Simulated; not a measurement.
Functionals compared on the (10-10) surface of wurtzite GaN in its 1x1 cell (cut with top plane Ga + N, bottom plane Ga + N), outermost plane spacing 0.93 Å in the ideal cut, in the program (plane waves, PAW). The structure was relaxed with PBE; the other rows are single points on it, each with its references at the same level. Cutoff 420 eV (500 eV for r2SCAN). Ionisation potential less electron affinity is the bulk band gap; PBE's edges come from a band calculation, the others move with the bulk's levels on the slab's mesh. HSE06 used the coarser mesh 5x3x1.

Set-up: 20 atoms, Ga10N10, 12.1 Å thick at the start; mesh 8x5x1; 0.025 eV smearing; dipole correction on; all atoms relaxed; start symmetry kept, larger cells not searched; no spin, no spin-orbit, no U. These notes are the PBE run's.

```json
[
 {"functional": "PBE", "surface energy (J/m²)": "1.56", "ionisation potential (eV)": "5.79", "electron affinity (eV)": "4.08", "rough cost of the single point": "–"},
 {"functional": "LDA", "surface energy (J/m²)": "1.83", "ionisation potential (eV)": "6.15", "electron affinity (eV)": "4.44", "rough cost of the single point": "around 120 core-seconds (rough)"},
 {"functional": "PBEsol", "surface energy (J/m²)": "1.71", "ionisation potential (eV)": "5.86", "electron affinity (eV)": "4.20", "rough cost of the single point": "about 110 core-seconds (a rough figure)"},
 {"functional": "RPBE", "surface energy (J/m²)": "1.41", "ionisation potential (eV)": "5.64", "electron affinity (eV)": "3.88", "rough cost of the single point": "about 110 core-seconds (a rough figure)"},
 {"functional": "r2SCAN", "surface energy (J/m²)": "1.79", "ionisation potential (eV)": "6.03", "electron affinity (eV)": "3.91", "rough cost of the single point": "roughly 3 core-minutes"},
 {"functional": "HSE06", "surface energy (J/m²)": "1.72", "ionisation potential (eV)": "6.44", "electron affinity (eV)": "3.50", "rough cost of the single point": "very roughly 21 core-minutes"}
]
```

The program is a code for electronic structure.
